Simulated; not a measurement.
BeTe in the zinc blende type, held in plane at the (001) lattices named and relaxed along the normal at PBE; tensile side. Left out are strains over 5 %, unequal in-plane strains and gaps under 0.1 eV. The strains listed are good only to about 0.01 %, so BeTe +1 % stands at 1.010 and BeTe +3 % at 3.010.

All values below come from PBE (plane waves to 420 eV, PAW). Spin–orbit coupling is left out; with elements this heavy it can move edges by tenths of an eV.

| in-plane lattice of | in-plane strain (%) | PBE gap (eV) |
|---|---|---|
| BeTe +1 % | 1.010 | 1.92 |
| ZnSe | 1.220 | withheld |
| GaAs | 1.480 | 1.87 |
| Ge | 1.820 | 1.84 |
| BeTe +3 % | 3.010 | 1.74 |
| ZnSe +2 % | 3.250 | 1.72 |

Question: Fit y = a + b x to the rows shown by least squares, with x the second column and y the third, and predict the withheld row.

Answer: The fit gives a = 2.003 and b = -0.0877, with a root-mean-square miss of 0.003 on the rows shown. At x = 1.220 it predicts 1.90; the run gives 1.90, a miss of 0.00.
